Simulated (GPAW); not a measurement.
# GPAW run on a (100) slab of CaO (cut from a parent of space group no. 225; 12 atoms in the cell): self-consistent single point

Method of the run: PBE, GPAW PAW datasets PBE (gpaw-data 1.0.1) (plane waves; GPAW).

Input as run:

```python
from ase import Atoms
from gpaw import GPAW

atoms = Atoms(['Ca', 'Ca', 'Ca', 'Ca', 'Ca', 'Ca', 'O', 'O', 'O', 'O', 'O', 'O'],
              cell=[[3.381464, 0.000000, 0.000000],
                    [-3.381464, 3.381464, 0.000000],
                    [0.000000, 0.000000, 24.017800]],
              positions=[[0.000000, 0.000000, 8.403588],
                         [-1.690732, 1.690732, 6.000007],
                         [0.000000, 0.000000, 13.210703],
                         [-1.690732, 1.690732, 10.807097],
                         [0.000000, 0.000000, 18.017793],
                         [-1.690732, 1.690732, 15.614212],
                         [0.000000, 0.000000, 6.000007],
                         [-1.690732, 1.690732, 8.403588],
                         [0.000000, 0.000000, 10.807097],
                         [-1.690732, 1.690732, 13.210703],
                         [0.000000, 0.000000, 15.614212],
                         [-1.690732, 1.690732, 18.017793]],
              pbc=(True, True, False))

calc = GPAW(mode={'name': 'pw', 'ecut': 900},
            xc='PBE',
            kpts=(7, 7, 1),
            occupations={'name': 'fermi-dirac', 'width': 0.1},
            nbands=-16,
            convergence={'density': 1e-05},
            symmetry={'symmorphic': False, 'tolerance': 0.0005},
            poissonsolver={'dipolelayer': 'xy'},
            maxiter=120,
            txt='-')

atoms.calc = calc

energy = atoms.get_potential_energy()
print('Energy (eV):', round(energy, 6))
forces = atoms.get_forces()
print('Forces (eV/Ang):')
print(forces.round(5))
```

Output, abridged:

```
Input parameters:
  convergence: {density: 1e-05}
  kpts: [7 7 1]
  maxiter: 120
  mode: {ecut: 900,
         name: pw}
  nbands: -16
  occupations: {name: fermi-dirac,
                width: 0.1}
  poissonsolver: {dipolelayer: xy}
  symmetry: {symmorphic: False,
             tolerance: 0.0005}
  xc: PBE

species:
  Ca:
    name: Calcium
    Z: 20.0
    valence: 10
    core: 10
    charge: 0.0
    file: Ca.PBE.gz

    # Using partial waves for Ca as LCAO basis

  O:
    name: Oxygen
    Z: 8.0
    valence: 6
    core: 2
    charge: 0.0
    file: O.PBE.gz

    # Using partial waves for O as LCAO basis

Reference energy: -123310.329200  # eV

Spin-paired calculation

site-packages/gpaw/utilities/gpts.py:44: UserWarning: Initial realspace grid (24,36,168) inconsistent with symmetries.
site-packages/gpaw/utilities/gpts.py:71: UserWarning: Using symmetrized grid: (36,36,168).

  warnings.warn('Using symmetrized grid: ({},{},{}).\n'.format(*N_c))
Convergence criteria:
 Maximum [total energy] change in last 3 cyles: 0.0005 eV / valence electron
 Maximum integral of absolute [dens]ity change: 1e-05 electrons / valence electron
 Maximum integral of absolute [eigenst]ate change: 4e-08 eV^2 / valence electron
 Maximum number of scf [iter]ations: 120

Symmetries present (total): 8
Symmetries with fractional translations: 4
49 k-points: 7 x 7 x 1 Monkhorst-Pack grid
16 k-points in the irreducible part of the Brillouin zone
       k-points in crystal coordinates                weights
   0:     0.00000000    0.00000000    0.00000000          1/49
   1:     0.14285714   -0.28571429    0.00000000          2/49
   2:     0.14285714   -0.14285714    0.00000000          4/49
   3:     0.14285714    0.00000000    0.00000000          2/49
   4:     0.28571429   -0.42857143    0.00000000          4/49
   5:     0.28571429   -0.28571429    0.00000000          4/49
   6:     0.28571429   -0.14285714    0.00000000          4/49
   7:     0.28571429    0.00000000    0.00000000          2/49
   8:     0.28571429    0.42857143    0.00000000          2/49
   9:     0.42857143   -0.42857143    0.00000000          4/49
          ...
  15:     0.42857143    0.42857143    0.00000000          4/49

Wave functions: Plane wave expansion
  Cutoff energy: 900.000 eV
  Number of coefficients (min, max): 16788, 16873
  Pulay-stress correction: 0.000000 eV/Ang^3 (de/decut=0.000000)

Occupation numbers: Fermi-Dirac:
  width: 0.1000  # eV

Eigensolver

Densities:
  Coarse grid: 36*36*168 grid
  Fine grid: 72*72*336 grid
  Total Charge: 0.000000

Density mixing:
  Method: separate
  Backend: pulay
  Linear mixing parameter: 0.05
  old densities: 5
  Damping of long wavelength oscillations: 50

Hamiltonian:
  XC and Coulomb potentials evaluated on a 72*72*336 grid
  External potential:
    NoExternalPotential

XC parameters: PBE with 2 nearest neighbor stencil

Number of atoms: 12
Number of atomic orbitals: 54
Number of bands in calculation: 64
Number of valence electrons: 96
Bands to converge: occupied

Density initialized from atomic densities
  54 bands from LCAO basis set
  10 bands from random numbers

Atomic positions and initial magnetic moments

Positions:
   0 Ca     0.000000    0.000000    8.403588    ( 0.0000,  0.0000,  0.0000)
   1 Ca    -1.690732    1.690732    6.000007    ( 0.0000,  0.0000,  0.0000)
   2 Ca     0.000000    0.000000   13.210703    ( 0.0000,  0.0000,  0.0000)
   3 Ca    -1.690732    1.690732   10.807097    ( 0.0000,  0.0000,  0.0000)
   4 Ca     0.000000    0.000000   18.017793    ( 0.0000,  0.0000,  0.0000)
   5 Ca    -1.690732    1.690732   15.614212    ( 0.0000,  0.0000,  0.0000)
   6 O      0.000000    0.000000    6.000007    ( 0.0000,  0.0000,  0.0000)
   7 O     -1.690732    1.690732    8.403588    ( 0.0000,  0.0000,  0.0000)
   8 O      0.000000    0.000000   10.807097    ( 0.0000,  0.0000,  0.0000)
   9 O     -1.690732    1.690732   13.210703    ( 0.0000,  0.0000,  0.0000)
  10 O      0.000000    0.000000   15.614212    ( 0.0000,  0.0000,  0.0000)
  11 O     -1.690732    1.690732   18.017793    ( 0.0000,  0.0000,  0.0000)

Unit cell:
           periodic     x           y           z      points  spacing
  1. axis:    yes    3.381464    0.000000    0.000000    36     0.0664
  2. axis:    yes   -3.381464    3.381464    0.000000    36     0.0939
  3. axis:    no     0.000000    0.000000   24.017800   168     0.1430

  Lengths:   3.381464   4.782112  24.017800
  Angles:   90.000000  90.000000 135.000000

Effective grid spacing dv^(1/3) = 0.1080

     iter     time        total  log10-change:
                         energy   eigst   dens
iter:   1 --:--:--   -85.915942
iter:   2 --:--:--   -83.431804   -0.60  -0.97
iter:   3 --:--:--   -77.988571   -0.53  -1.04
iter:   4 --:--:--   -77.738822   -1.03  -1.28
iter:   5 --:--:--   -78.297260   -1.47  -1.35
iter:   6 --:--:--   -77.849520   -1.39  -1.56
iter:   7 --:--:--   -77.865784   -2.34  -2.18
iter:   8 --:--:--   -77.795323   -3.01  -2.13
iter:   9 --:--:--   -77.788228   -2.87  -2.29
iter:  10 --:--:--   -77.788666c  -3.60  -2.42
iter:  11 --:--:--   -77.780002c  -3.44  -2.47
iter:  12 --:--:--   -77.780326c  -4.44  -2.90
iter:  13 --:--:--   -77.780158c  -4.84  -3.05
iter:  14 --:--:--   -77.779981c  -4.71  -3.13
iter:  15 --:--:--   -77.779910c  -5.50  -3.19
   [... 3 lines left out ...]
iter:  19 --:--:--   -77.779953c  -6.51  -3.68
iter:  20 --:--:--   -77.779938c  -6.44  -3.75
iter:  21 --:--:--   -77.779931c  -6.90  -3.87
iter:  22 --:--:--   -77.779931c  -6.62  -3.94
iter:  23 --:--:--   -77.779928c  -6.55  -4.21
iter:  24 --:--:--   -77.779927c  -7.49c -4.33
iter:  25 --:--:--   -77.779926c  -6.78  -4.34
iter:  26 --:--:--   -77.779926c  -7.29  -4.51
iter:  27 --:--:--   -77.779926c  -8.39c -4.61
iter:  28 --:--:--   -77.779926c  -7.20  -4.66
iter:  29 --:--:--   -77.779926c  -7.66c -4.68
iter:  30 --:--:--   -77.779926c  -9.10c -5.05c

Converged after 30 iterations.

Dipole moment: (0.000000, -0.000000, -0.000000) |e|*Ang

Energy contributions relative to reference atoms: (reference = -123310.329200)

Kinetic:        +82.361689
Potential:      -67.017855
External:        +0.000000
XC:             -90.712616
Entropy (-ST):   -0.000000
Local:           -2.411144
SIC:             +0.000000
--------------------------
Free energy:    -77.779926
Extrapolated:   -77.779926

Dipole-layer corrected work functions: 2.560441, 2.560441 eV

Showing only first 2 kpts
 Kpt  Band  Eigenvalues  Occupancy
  0    46      1.37197    2.00000
  0    47      1.37197    2.00000
  0    48      4.32737    0.00000
  0    49      4.49963    0.00000

  1    46      1.12717    2.00000
  1    47      1.15257    2.00000
  1    48      4.83867    0.00000
  1    49      4.99107    0.00000

Fermi level: 2.92337

Gap: 2.955 eV
Transition (v -> c):
  (s=0, k=0, n=47, [0.00, 0.00, 0.00]) -> (s=0, k=0, n=48, [0.00, 0.00, 0.00])
No difference between direct/indirect transitions
Energy (eV): -77.779926

Forces in eV/Ang:
  0 Ca    0.00000    0.00000   -0.11388
  1 Ca    0.00000    0.00000   -0.09197
  2 Ca    0.00000    0.00000    0.00341
  3 Ca    0.00000    0.00000   -0.00341
  4 Ca    0.00000    0.00000    0.09197
  5 Ca    0.00000    0.00000    0.11388
  6 O     0.00000    0.00000    0.13144
  7 O     0.00000    0.00000   -0.13903
  8 O    -0.00000   -0.00000    0.01630
  9 O    -0.00000   -0.00000   -0.01630
 10 O     0.00000    0.00000    0.13903
 11 O     0.00000    0.00000   -0.13144
```

The run converged in 30 iterations.

The starting cell comes from a database of computed structures (which also holds hypothetical and non-ambient phases and stackings), without a prior relaxation at this level. The slab is cut from that crystal, and its faces are unrelaxed. Its lattice was rescaled in the plane by a random factor within 2.5 % of one. Spin polarisation is off, though cut faces can carry moments. The log's line on a gap gives a spacing of levels on this mesh, which the program prints for metals too.

Cost on one core of a shared machine: roughly 10 min.
